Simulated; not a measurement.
Worked example: relaxation of the atoms of Ni3Si (P4mm, 4 atoms in the cell).

Method: PBE (plane waves, PAW).

The change in words: one atom moved by 0.15 angstrom; relax: default → atoms; relax.f_tol: default → 0.02 eV/Å. Reference geometry:
```
Ni3Si
1.0
    3.52755     0.00000     0.00000
    0.00000     3.52755     0.00000
    0.00000     0.00000     3.52755
Si Ni
1 3
Cartesian
  0.00000   0.00000   0.00000
  0.00000   1.76378   1.76378
  1.76378   0.00000   1.76378
  1.76378   1.76378   0.00000
```

Reference input (self-consistent single point, DFT, PBE, plane waves, default PAW files): basis.ecutwfc = 420 eV; kpoints.mp_grid.grid = 9 9 9; hamiltonian.xc = pbe; hamiltonian.pseudopotentials = {kind: paw} (the program's default PAW files); scf.occupations.method = gaussian; scf.occupations.width = 0.1 eV. This run's input differs from it in these lines:

```diff
@@ -6,3 +6,3 @@
   atoms:
-    - { symbol: Si, position: [0.000000, 0.000000, 0.000000] }
+    - { symbol: Si, position: [0.000000, 0.000000, 0.042522] }
     - { symbol: Ni, position: [0.000000, 0.500000, 0.500000] }
@@ -19,2 +19,4 @@
   occupations: { method: gaussian, width: 0.1 }
+relax:
+  f_tol: 0.02
 output:
```

Output, abridged:

```
   [... SCF lines of the steps left out ...]
relax step   1: F+E_penalty+E_count = -18156.74378380 eV  Δ(F+E_penalty+E_count) = +0.000e0 eV  max|allowed force component| = 7.213e-1 eV/Å  Δτ_max = 0.0000 Å  (6 SCF iters, dr2 threshold 1.00e-5 eV, accepted)
relax step   2: F+E_penalty+E_count = -18156.75979201 eV  Δ(F+E_penalty+E_count) = -1.601e-2 eV  max|allowed force component| = 5.942e-1 eV/Å  Δτ_max = 0.0172 Å  (6 SCF iters, dr2 threshold 3.25e-5 eV, accepted)
relax step   3: F+E_penalty+E_count = -18156.79641314 eV  Δ(F+E_penalty+E_count) = -3.662e-2 eV  max|allowed force component| = 9.195e-3 eV/Å  Δτ_max = 0.0939 Å  (6 SCF iters, dr2 threshold 2.21e-5 eV, accepted)
relax step   4: F+E_penalty+E_count = -18156.79641319 eV  Δ(F+E_penalty+E_count) = -4.997e-8 eV  max|allowed force component| = 9.463e-3 eV/Å  Δτ_max = 0.0000 Å  (6 SCF iters, accepted)
the relaxation is at rest under the 8 symmetry operations that the run kept from its start: a minimum is not shown …
Free energy (F): -18156.796413 eV
Internal energy: -18156.785671 eV  (E = F + TS)
E sigma→0 (E₀):  -18156.791042 eV
Entropy (-TS):   -0.010742 eV (-2.685 meV/atom)
Fermi energy:    17.119828 eV
--- Forces (eV/Å), atoms counted from 1 ---
  atom   1  Si    -0.00000000     0.00000000    -0.00686356
  atom   2  Ni     0.00000000     0.00000000    -0.00129898
  atom   3  Ni     0.00000000     0.00000000    -0.00129898
  atom   4  Ni    -0.00000000     0.00000000     0.00946338
--- Stress (GPa, compression-positive) ---
       -3.699195       0.000000      -0.000000
   [... lines left out ...]
  F+E_penalty+E_count = -18156.79641319 eV   max|allowed force component| = 9.463e-3 eV/Å
  atoms:
    - { symbol: Si, position: [-1.2369590878236543e-35, 0.0, 0.011026149082994034] }
    - { symbol: Ni, position: [4.6919137814000676e-36, 0.5, 0.5105790678916514] }
    - { symbol: Ni, position: [0.5, 0.0, 0.5105790678916514] }
    - { symbol: Ni, position: [0.5, 0.5, 0.010337715133703223] }
```

The run converged.  The full log also holds: “iter 5 did not close the SCF: its close was put off for the readings that it lacked (scf_convergence_deferred on its scf_iter line)”. The full log also holds: “iter 4 did not close the SCF: its close was put off for the readings that it lacked (scf_convergence_deferred on its scf_iter line)”.

Summary of the result:
- Free energy E − TS (on the zero of these files) = -18156.7964 eV
- Fermi level (on the code's own zero) = 17.12 eV
- Pressure = -3.70 GPa
- Largest force (vector length) = 0.009 eV/Å
- Relaxation steps = 4

The starting cell has typed, rounded lattice constants, without a prior relaxation at this level. Its lattice was rescaled by up to half a per cent. For this run, on top of that: one atom moved by 0.15 angstrom. Spin polarisation is off. The relaxation keeps the symmetry of its start, so its end need not be a minimum. The program's pressure includes its estimate of the finite-basis (Pulay) stress.

Cost on one core of a shared machine: roughly 50 s.

Keys are those of the program.
